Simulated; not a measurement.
The parent structure is PbTe in the rock salt structure (space group Fm-3m, No. 225; a = 6.569 Å).

(Cell as relaxed with PBE.)

Levels (PAW): PBE (420 eV, spin-orbit coupling left out); r2SCAN (500 eV, no SOC).

Each level relaxes its own structure.

```
base                      PBE    r2SCAN
-------------------  --------  --------
volume per atom      35.43 Å³  34.87 Å³
lattice parameter a   6.569 Å   6.534 Å
band gap              0.83 eV   1.09 eV
```

The change: every Te is replaced by S; the structure is relaxed again.

```json
[
 {"quantity": "shift of the gap caused by the change", "PBE": "-0.34 eV", "r2SCAN": "___"},
 {"quantity": "band gap", "PBE": "0.49 eV", "r2SCAN": "___"},
 {"quantity": "lattice parameter a", "PBE": "6.009 Å", "r2SCAN": "___"}
]
```

Problem. What does r2SCAN give?

Solution. 
- shift of the gap caused by the change, r2SCAN: -0.40 eV
- band gap, r2SCAN: 0.69 eV
- lattice parameter a, r2SCAN: 5.974 Å

PBE's shift of the gap caused by the change lies 0.06 eV above r2SCAN's; PBE's band gap lies 0.20 eV below r2SCAN's; PBE's lattice parameter a lies 0.0344 Å above r2SCAN's (0.6 %). Neither level is exact; r2SCAN is the comparison here, not a measurement.

Spin-orbit coupling, left out here, narrows the gaps of both compounds strongly, and PbTe's more than PbS's. The gaps and the shift between them therefore hold only without it: measured, PbS has the wider gap. No phonon test of stability was made.
